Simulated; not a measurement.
Start from HgTe in the zinc blende structure (space group F-43m, No. 216; a = 6.5728 Å).

The other end (x = 1) is AuTe in the zinc blende structure (space group F-43m, No. 216; a hypothetical phase, not in the database extracts checked): 29.93 Å³/atom, gap zero; this end may not be an ambient phase.

Computed with r2SCAN, PAW, 500 eV (no spin-orbit coupling).

Base values:

The volume per atom is 35.49 Å³.

Now apply this change: Au replaces 50.0 % of the Hg, ordered in a cell of 8 atoms (starting symmetry P-4m2) and fully relaxed.

Tabulated Pauling electronegativity and covalent radius: Hg 2.00, 1.32 Å; Au 2.54, 1.36 Å.

Starting cell:

```
CELL_PARAMETERS angstrom
      0.00000    -3.19816    -3.19816
      0.00000    -3.19816     3.19816
    -12.79263     0.00000     0.00000
ATOMIC_POSITIONS crystal
  Te 0.50000 0.00000 0.62500
  Te 0.00000 0.50000 0.37500
  Te 0.50000 0.00000 0.12500
  Te 0.00000 0.50000 0.87500
  Au 0.00000 0.00000 0.00000
  Hg 0.50000 0.50000 0.75000
  Hg 0.00000 0.00000 0.50000
  Au 0.50000 0.50000 0.25000
```

**Question.** How does this affect the mean first-shell distances and volume per atom?

**Answer.** The mean first-shell distances comes out as Hg–Te 2.836 Å (end compound 2.846 Å), Au–Te 2.697 Å (end compound 2.689 Å); the volume per atom decreases by 2.966 Å³, from 35.49 Å³ to 32.53 Å³.

These are small ordered cells, not random alloys; other orderings at the same x differ. Spin-orbit coupling, missing from the scalar runs, can matter with Hg and Te. Whether these cells are dynamically stable was not tested. The final runs are not spin-polarised. An odd electron count without spin: AuTe. Zinc blende HgTe is a zero-gap semimetal in reality too.
